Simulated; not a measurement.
## TiC: response to strain

Start from TiC in the rock salt structure (space group Fm-3m, No. 225; relaxed with 0.1 eV smearing).

```
CELL_PARAMETERS angstrom
      0.00000     2.16636     2.16636
      2.16636     0.00000     2.16636
      2.16636     2.16636     0.00000
ATOMIC_POSITIONS crystal
  C  0.00000 0.00000 0.00000
  Ti 0.50000 0.50000 0.50000
```

Cartesian axes are those of the cell as printed.

Strains are applied to the cell and any free atomic positions relax; under biaxial strain the out-of-plane vector relaxes too.

Level of theory: Kohn–Sham DFT with the PBE functional, run with PAW and 420 eV plane waves, spin-orbit coupling left out, earlier PAW set.

Candidates:
(a) uniaxial strain ε_zz = −2.15 %
(b) biaxial strain −2.13 %, plane normal [111], relaxed out of plane
(c) biaxial strain −1.24 %, plane normal [001], relaxed out of plane

Notes on the quantities. energy relative to the base: free energy F.

Task: Order them by energy relative to the base, lowest first.

Result: (c) biaxial strain −1.24 %, plane normal [001], relaxed out of plane (+5.8 meV/atom), (a) uniaxial strain ε_zz = −2.15 % (+8.1 meV/atom), (b) biaxial strain −2.13 %, plane normal [111], relaxed out of plane (+16 meV/atom)

Whether these cells are dynamically stable was not tested. All final runs are without spin polarisation.
